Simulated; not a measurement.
## WS2, response to strain

Consider WS₂ (space group P6_3/mmc, No. 194; a = 3.154 Å, c = 12.141 Å; layered, stacked along the Cartesian z axis). Axes: x lies along a and z along c of the hexagonal cell.

Strains are applied to the cell and any free atomic positions relax.

The values are results of PBE-D3(BJ)/PAW, without spin-orbit coupling, not measurements.

Notes on the quantities. energy relative to the base: free energy F.

| uniaxial strain ε_xx (%) | energy relative to the base (meV/atom) |
|---|---|
| 0 | 0.0 |
| 0.6 | 0.5 |
| 1.2 | 1.9 |
| 1.8 | ? |
| 2.4 | 7.4 |
| 3 | 11.4 |

Q: Fit ΔE = Aε² + Bε³ (ε in %) to the rows shown and predict the withheld row.

A: Least squares on the printed values gives A = 1.36 and B = -0.031 meV/atom (largest residual 0.0 meV/atom); this predicts 4.2 meV/atom, and the run gives 4.3 meV/atom, in agreement.

Whether these cells are dynamically stable was not tested.
